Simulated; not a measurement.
A self-consistent single point of anatase TiO2 with one Ti atom displaced (which lowers the symmetry to Imm2; 6 atoms in the cell) with the unnamed code.

Method: LDA (PW92), default PAW files made with PBE (plane waves; the unnamed code).

```xyz
6
Lattice="-1.8830 1.8830 4.7312 1.8830 -1.8830 4.7312 1.8830 1.8830 -4.7312" Properties=species:S:1:pos:R:3 pbc="T T T"
Ti     0.0000     1.8830     2.4156
Ti     0.0000     0.0000     0.0000
O      0.0000     1.8830     0.3974
O      0.0000     0.0000     7.4943
O      0.0000     0.0000     1.9682
O      0.0000     1.8830     4.3338
```

Reference input (self-consistent single point, DFT, LDA (PW92), plane waves, default PAW files made with PBE): basis.ecutwfc = 420 eV; kpoints.mp_grid.grid = 6 6 6; hamiltonian.xc = lda; hamiltonian.pseudopotentials = {kind: paw} (the program's default PAW files); scf.occupations.method = fermi_dirac; scf.occupations.width = 0.02 eV. This run's input differs from it in these lines:

Unnamed-code input:
```diff
@@ -14,3 +14,3 @@
 basis:
-  ecutwfc: 420.0
+  ecutwfc: 380.0
 kpoints:
```

The program printed (abridged):

```
SCF iter   1: F=—  HF=-7130.353900 eV  |F-HF|=—  |Δ(HF+E_count)|=         —  Δρ=2.03e-2  dr2=2.39e-1  ethr=1.77e-3  ⟨swp⟩=5.5  Hψ=5730  notcnv=0
all-band conjugate gradients solve this SCF's bands
preconditioner: auto → none
SCF iter   2: F=—  HF=-7130.370610 eV  |F-HF|=—  |Δ(HF+E_count)|=   1.67e-2  Δρ=2.38e-2  dr2=3.57e-1  ethr=4.98e-4  ⟨swp⟩=2.0  Hψ=2679  notcnv=0  defer=71
   [... lines left out ...]
SCF iter   6: F=—  HF=-7130.299576 eV  |F-HF|=—  |Δ(HF+E_count)|=   1.55e-4  Δρ=2.32e-4  dr2=4.00e-5  ethr=5.91e-7  ⟨swp⟩=2.0  Hψ=2044  notcnv=0  defer=71
SCF iter   7: F=—  HF=-7130.299563 eV  |F-HF|=—  |Δ(HF+E_count)|=   1.27e-5  Δρ=4.08e-5  dr2=1.60e-6  ethr=8.34e-8  ⟨swp⟩=2.4  Hψ=2242  notcnv=0  defer=71
SCF iter   8: F=—  HF=-7130.299563 eV  |F-HF|=—  |Δ(HF+E_count)|=   1.79e-7  Δρ=2.44e-5  dr2=4.64e-7  ethr=3.33e-9  ⟨swp⟩=2.6  Hψ=2340  notcnv=0  defer=71
SCF iter   9: F=-7130.299563 eV  HF=-7130.299563 eV  |F-HF|=6.10e-8  |Δ(HF+E_count)|=   8.09e-8  Δρ=9.50e-6  dr2=6.57e-8  ethr=2.08e-10  ⟨swp⟩=7.3  Hψ=5453  notcnv=0
SCF 1 converged in 9 iterations: F = -7130.299563 eV  dr2 = 6.57e-8
Free energy (F): -7130.299563 eV
Internal energy: -7130.299563 eV  (E = F + TS)
E sigma→0 (E₀):  -7130.299563 eV
Fermi energy:    8.163993 eV
--- Forces (eV/Å), atoms counted from 1 ---
  atom   1  Ti    -0.00000000     0.00000000    -0.84865035
  atom   2  Ti     0.00000000     0.00000000     0.43021518
  atom   3  O     -0.00000000     0.00000000     0.05286026
  atom   4  O      0.00000000     0.00000000     0.11942716
  atom   5  O      0.00000000     0.00000000     0.10433354
  atom   6  O      0.00000000     0.00000000     0.14183758
--- Stress (GPa, compression-positive) ---
       -0.905373      -0.000000      -0.000000
       -0.000000      -6.839491      -0.000000
       -0.000000      -0.000000      -2.076547
  P = ⅓ Tr σ = -3.2738 GPa (-32.738 kbar)
  The stress holds the Pulay correction. Without it, at fixed plane waves, as pw.x and ABINIT print it: P = -7.0550 GPa
```

The run converged in 9 iterations. Against the reference run the free energy rises by 22.2 meV/atom, the pressure hardly changes (-3.23 to -3.27 GPa), the largest force stays at 0.849 eV/Å and the gap on the mesh stays at 2.089 eV.

The starting cell has typed, rounded lattice constants, without a prior relaxation at this level. Its lattice was rescaled by up to half a per cent. One atom was moved a little off its site on purpose. The unnamed code's pressure includes its estimate of the finite-basis (Pulay) stress. Without the estimate this run gives -7.05 GPa. The cutoff lies below the one recommended for these files.
